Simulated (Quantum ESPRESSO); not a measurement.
Quantum ESPRESSO is run on a (001) slab of Sc (cut from a parent of space group no. 194; 4 atoms in the cell), and the run fails. The aim is a self-consistent single point with DFT, PBE, plane waves, SSSP 1.1.2 efficiency (PBE) pseudopotentials.

Cell that was meant: a = 3.2999 Å, b = 3.2999 Å, c = 19.9629 Å, α = 90.00°, β = 90.00°, γ = 120.00°.

Part of the input:

```fortran
  occupations = 'smearing',
  smearing = 'mp',
  degauss = 0.0073499,
  mixing_beta = 0.3,
/
&ELECTRONS
  conv_thr = 1.0d-10,
/
ATOMIC_SPECIES
Sc    44.9559  Sc_ONCV_PBE-1.0.oncvpsp.upf
CELL_PARAMETERS {angstrom}
```

The program printed (abridged):

```
     This program is part of the open-source Quantum ESPRESSO suite
     for quantum simulation of materials; please cite

 %%%%%%%%%%%%%%%%%%%%%%%%%%%%%%%%%%%%%%%%%%%%%%%%%%%%%%%%%%%%%%%%%%%%%%%%%%%%%%
     Error in routine  read_namelists (1):
      bad line in namelist &system: "  mixing_beta = 0.3," (error could be in the previous line)
 %%%%%%%%%%%%%%%%%%%%%%%%%%%%%%%%%%%%%%%%%%%%%%%%%%%%%%%%%%%%%%%%%%%%%%%%%%%%%%

     stopping ...
```

Read the log: what does the program object to, and what is the fix?

The fault is a keyword in the wrong namelist. Each namelist knows its own keys alone. To fix it, move `mixing_beta` from `&SYSTEM` to `&ELECTRONS`. The program stopped before any SCF iteration.

The sound input it was made from differs as follows (other fixes are possible):
```diff
   degauss = 0.0073499,
-  mixing_beta = 0.3,
 /
 &ELECTRONS
   conv_thr = 1.0d-10,
+  mixing_beta = 0.3,
 /
```

With that input, the run converged in 33 iterations: free energy E − TS -4997.8823 eV; Fermi level (on the code's own zero) 3.51 eV; pressure averaged over the cell with its vacuum -0.75 GPa; largest force (vector length) 0.567 eV/Å (DFT, PBE, plane waves, SSSP 1.1.2 efficiency (PBE) pseudopotentials).

On the sound input: the starting cell was generated: these elements placed on a structure prototype, without a prior relaxation; it need not be a known phase or ordering of this composition. The slab is cut from that crystal, and its faces are unrelaxed. Its atoms were displaced at random.
